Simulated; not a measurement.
## RuSi: point defects

The reference is an 8-atom supercell of RuSi (space group P2_13, No. 198; a = 4.736 Å) at its relaxed geometry.

One neutral defect a cell, atoms relaxed at fixed cell.

Method: PBE (plane waves to 420 eV, PAW, no spin-orbit coupling).

```json
[
 {"change": "perfect supercell", "pressure": "0.0 GPa", "largest displacement of a host atom from its site in the perfect cell": "–"},
 {"change": "Si vacancy", "pressure": "-10.9 GPa", "largest displacement of a host atom from its site in the perfect cell": "0.13 Å"},
 {"change": "Ru vacancy, symmetric start", "pressure": "-11.1 GPa", "largest displacement of a host atom from its site in the perfect cell": "0.17 Å"},
 {"change": "Si interstitial (started 1.72 Å from the nearest host atom)", "pressure": "38.0 GPa", "largest displacement of a host atom from its site in the perfect cell": "0.58 Å"},
 {"change": "Ru on a Si site (antisite), symmetric start", "pressure": "3.8 GPa", "largest displacement of a host atom from its site in the perfect cell": "0.30 Å"},
 {"change": "Re on a Si site", "pressure": "6.4 GPa", "largest displacement of a host atom from its site in the perfect cell": "0.32 Å"}
]
```

Other magnetic orders, which the real material may have, were not ruled out. In so small a cell the defect repeats every few ångströms: this is an ordered compound, not a dilute defect. Defects with a symmetric start kept the site's symmetry and may sit on a saddle; the others started slightly shaken. Seeded moments were not kept for Si vacancy, Ru vacancy, Si interstitial (started 1.72 Å from the nearest host atom) and Ru on a Si site (antisite) and more.

The program is a code for electronic structure.
